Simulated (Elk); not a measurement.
A self-consistent single point of GaP (R3m, 2 atoms in the cell) with Elk.

Method: PBE, all-electron FP-LAPW, Elk's shipped species files, default APW+lo basis in Elk.

```
GaP
1.0
    0.00000     2.73318     2.73318
    2.73318     0.00000     2.73318
    2.73318     2.73318     0.00000
Ga P
1 1
Direct
  0.00528   0.00528   0.00528
  0.25000   0.25000   0.25000
```

Reference input (self-consistent single point, DFT, PBE, all-electron FP-LAPW, Elk's shipped species files, default APW+lo basis): xctype = 20; rgkmax = 7; stype = 3; swidth = 0.000734986 Ha; ngridk = 3 3 3; rmtscf = 0.89. This run's input differs from it in these lines:

```diff
@@ -10,3 +10,3 @@
 rmtscf
-  0.89
+  0.63
```

The program printed (abridged):

```
│ Self-consistent loop started │
│ Loop number : 1 │
 total energy                :     -2315.63669303
│ Loop number : 2 │
 total energy                :     -2315.57031727
RMS change in Kohn-Sham potential (target) :    5.192873020     (  0.1000000000E-05)
Absolute change in total energy (target)   :   0.6637575941E-01 (  0.1000000000E-03)
│ Loop number : 3 │
 total energy                :     -2273.95578221
RMS change in Kohn-Sham potential (target) :    1.715543614     (  0.1000000000E-05)
Absolute change in total energy (target)   :    41.63112900     (  0.1000000000E-03)
│ Loop number : 4 │
   [... lines left out ...]
Absolute change in total energy (target)   :    33.83322457     (  0.1000000000E-03)
│ Loop number : 198 │
 total energy                :     -2277.19817427
RMS change in Kohn-Sham potential (target) :    1.819978118     (  0.1000000000E-05)
Absolute change in total energy (target)   :    2.699028920     (  0.1000000000E-03)
│ Loop number : 199 │
 total energy                :     -2314.40518545
RMS change in Kohn-Sham potential (target) :    4.122718015     (  0.1000000000E-05)
Absolute change in total energy (target)   :    36.53225396     (  0.1000000000E-03)
│ Loop number : 200 │
Reached self-consistent loops maximum

Energies :
 Fermi                       :     0.271284447701
 total energy                :     -2271.43889632

Density of states at Fermi energy :    1.546649884
 (states/Hartree/unit cell)

Estimated indirect band gap :   0.8977622791E-02
 from k-point      1 to k-point      4
Estimated direct band gap   :   0.7233748620E-01
 at k-point      1

Charges :
 core                        :    28.00000000
 valence                     :    18.00000000
 interstitial                :    7.815154190
 muffin-tins (core leakage)
  species :    1 (Ga)
   atom    1                 :    27.59689334     (  0.7581797213E-01)
  species :    2 (P)
   atom    1                 :    10.58795247     (  0.5858700758E-01)
 total in muffin-tins        :    38.18484581
 total calculated charge     :    45.86697104
 total charge                :    46.00000000
 error                       :   0.1330289580

│ Self-consistent loop stopped │
```

The run ended unconverged after 200 iterations. 

The starting cell has typed, rounded lattice constants, without a prior relaxation at this level. Its lattice was rescaled by up to half a per cent. One atom was moved a little off its site on purpose. Values depend on the basis (sphere radii, cutoffs, local orbitals), which need not be converged. The integrated charge misses the electron count noticeably, by about as much as the core charge that leaks out of the two shrunken muffin-tin spheres.

These are the values that this program gave, and no reference: the loop never converged, and its total energy still jumped by tens of hartree near the end, so the printed energy, Fermi level and gaps mean nothing.

Cost on one core of a shared machine: roughly 5 min.
